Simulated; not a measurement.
## Cd(Se,Te): Cd8Se3Te5

A 16-atom cell of Cd(Se,Te) started in the zinc blende structure, site fractions Se 0.375, Te 0.625, short-range order -0.24 in the first shell of the mixed sites (0 is random, a negative value favours unlike neighbours), space group I-4m2 at the end, an ordered arrangement that its symmetry holds.

The mixing enthalpy is taken against the end members in the zinc blende type (which need not be the stable form of CdSe), relaxed in the same cell and mesh.

Computed with PBE (plane waves to 420 eV, PAW). Spin–orbit coupling is left out; with elements this heavy it can move edges by tenths of an eV. Its k-point mesh 4×4×4, Fermi–Dirac width 0.01 eV.

- volume per atom: 33.73 Å³
- Cd–Te bonds: 2.846 Å on average, from 2.837 to 2.858 (20)
- Cd–Se bonds: 2.722 Å on average, from 2.703 to 2.735 (12)
- mixing enthalpy per site of the mixed sublattice: 27 meV
- departure of the mean lattice parameter from Vegard's line: under 0.15 %, inside the noise of the relaxations
- PBE gap over the mesh and listed points off it: 0.38 eV
- gap bowing from this cell (PBE): 0.7 eV

```
CELL_PARAMETERS angstrom
      0.00000     6.46356     6.45824
      6.46356     0.00000     6.45824
      6.46356     6.46356     0.00000
ATOMIC_POSITIONS crystal
  Cd 0.99050 0.99255 0.00847
  Cd 0.98592 0.00542 0.50433
  Cd 0.00433 0.50433 0.00542
  Cd 0.00433 0.50433 0.48592
  Cd 0.50847 0.00847 0.99255
  Cd 0.50847 0.00847 0.49050
  Cd 0.49255 0.49050 0.00847
  Cd 0.50542 0.48592 0.50433
  Te 0.12562 0.12438 0.12438
  Te 0.12562 0.12438 0.62562
  Se 0.12630 0.62630 0.12370
  Te 0.12500 0.62500 0.62500
  Se 0.62500 0.12500 0.12500
  Se 0.62370 0.12370 0.62630
  Te 0.62438 0.62562 0.12438
  Te 0.62438 0.62562 0.62562
```
